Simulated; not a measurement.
Start of a relaxation of (CdSe)2/(CdTe)4 zinc blende (111) superlattice on CdSe (CdSe held in this type, which need not be the stable form):

```xyz
12
Lattice="4.3813 0.0000 0.0000 -2.1906 3.7943 0.0000 0.0000 0.0000 23.0692" Properties=species:S:1:pos:R:3 pbc="T T T"
Cd     0.0000     0.0000     0.0000
Se     0.0000     0.0000     2.6829
Cd     0.0000     2.5295     3.5772
Se     0.0000     2.5295     6.2601
Cd     2.1906     1.2648     7.1544
Te     2.1906     1.2648    10.1384
Cd     0.0000     0.0000    11.1331
Te     0.0000     0.0000    14.1172
Cd     0.0000     2.5295    15.1118
Te     0.0000     2.5295    18.0959
Cd     2.1906     1.2648    19.0905
Te     2.1906     1.2648    22.0746
```

Method: PBE (plane waves to 420 eV, PAW). Scalar-relativistic, without spin–orbit coupling. Its k-point mesh 6×6×1, Fermi–Dirac width 0.01 eV.

Held fixed: cell quantities a, b, angles; free forces relaxed under 0.02 eV/Å.

### Question
What does it relax into, and how much energy is released?

### Answer
The energy falls by 0.292 eV, and the end has space group P3m1, which the start had and the run cannot lower.

```xyz
12
Lattice="4.3813 0.0000 0.0000 -2.1906 3.7943 0.0000 0.0000 0.0000 23.2336" Properties=species:S:1:pos:R:3 pbc="T T T"
Cd     0.0000     0.0000     0.0863
Se     0.0000     0.0000     2.7490
Cd     0.0000     2.5295     3.6490
Se     0.0000     2.5295     6.3275
Cd     2.1906     1.2648     7.2353
Te     2.1906     1.2648    10.0856
Cd     0.0000     0.0000    11.2712
Te     0.0000     0.0000    14.1021
Cd     0.0000     2.5295    15.2896
Te     0.0000     2.5295    18.1193
Cd     2.1906     1.2648    19.3077
Te     2.1906     1.2648    22.1355
```
